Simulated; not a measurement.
Worked example: self-consistent single point of RuAl (P1, 2 atoms in the cell) in the unnamed code.

Method: PBEsol, PAW files made with PBE (plane waves; the unnamed code).

```xyz
2
Lattice="2.9900 0.0000 0.0000 0.0000 2.9900 0.0000 0.0000 0.0000 2.9900" Properties=species:S:1:pos:R:3 pbc="T T T"
Al     1.4876     1.4713     1.4788
Ru     0.0074     0.0237     0.0162
```

Reference input (self-consistent single point, DFT, PBE, plane waves, PAW files): kpoints.mp_grid.grid = 7 7 7; hamiltonian.xc = pbe; hamiltonian.pseudopotentials = {kind: paw} (an earlier, softer set of the program's PAW files); scf.occupations.method = gaussian; scf.occupations.width = 0.05 eV. This run's input differs from it in these lines:

Unnamed-code input:
```diff
@@ -12,3 +12,3 @@
 hamiltonian:
-  xc: pbe
+  xc: pbesol
   pseudopotentials:
```

Log, with long lists cut:

```
SCF iter   1: F=—  HF=-6343.393547 eV  |F-HF|=—  |Δ(HF+E_count)|=         —  Δρ=1.17e-1  dr2=4.33e0  ethr=3.10e-3  ⟨swp⟩=5.1  Hψ=12243  notcnv=0
all-band conjugate gradients solve this SCF's bands
preconditioner: auto → none
SCF iter   2: F=—  HF=-6342.394323 eV  |F-HF|=—  |Δ(HF+E_count)|=   9.99e-1  Δρ=2.93e-2  dr2=1.85e-1  ethr=3.10e-3  ⟨swp⟩=2.4  Hψ=5930  notcnv=0  defer=26
   [... lines left out ...]
SCF iter   4: F=—  HF=-6342.341034 eV  |F-HF|=—  |Δ(HF+E_count)|=   2.40e-3  Δρ=8.91e-4  dr2=2.31e-4  ethr=2.79e-5  ⟨swp⟩=2.1  Hψ=4165  notcnv=0  defer=26
SCF iter   5: F=—  HF=-6342.340982 eV  |F-HF|=—  |Δ(HF+E_count)|=   5.17e-5  Δρ=2.71e-4  dr2=1.54e-5  ethr=1.22e-6  ⟨swp⟩=2.4  Hψ=3458  notcnv=0  defer=26
SCF iter   6: F=—  HF=-6342.340990 eV  |F-HF|=—  |Δ(HF+E_count)|=   8.51e-6  Δρ=7.17e-5  dr2=9.86e-7  ethr=8.12e-8  ⟨swp⟩=2.3  Hψ=3863  notcnv=0  defer=26
SCF iter   7: F=-6342.340990 eV  HF=-6342.340990 eV  |F-HF|=2.06e-8  |Δ(HF+E_count)|=   8.03e-8  Δρ=1.32e-5  dr2=3.16e-8  ethr=5.26e-10  ⟨swp⟩=5.6  Hψ=11262  notcnv=0
SCF 1 converged in 7 iterations: F = -6342.340990 eV  dr2 = 3.16e-8
Free energy (F): -6342.340990 eV
Internal energy: -6342.336981 eV  (E = F + TS)
E sigma→0 (E₀):  -6342.338985 eV
Entropy (-TS):   -0.004010 eV (-2.005 meV/atom)
Fermi energy:    15.962746 eV
--- Forces (eV/Å), atoms counted from 1 ---
  atom   1  Al     0.11256556     0.36040570     0.24691769
  atom   2  Ru    -0.11251806    -0.36024847    -0.24681155
--- Stress (GPa, compression-positive) ---
       -2.672097       0.113125       0.077459
        0.113125      -2.862297       0.248218
        0.077459       0.248219      -2.749643
  P = ⅓ Tr σ = -2.7613 GPa (-27.613 kbar)
  The stress holds the Pulay correction. Without it, at fixed plane waves, as pw.x and ABINIT print it: P = -2.8850 GPa
```

The run converged in 7 iterations. Against the reference run the pressure goes from 3.10 to -2.76 GPa and the largest force hardly changes (0.460 to 0.451 eV/Å).

The starting cell has typed, rounded lattice constants, without a prior relaxation at this level. Its atoms were displaced at random from the sites of space group no. 221. Spin polarisation is off. The unnamed code's pressure includes its estimate of the finite-basis (Pulay) stress.
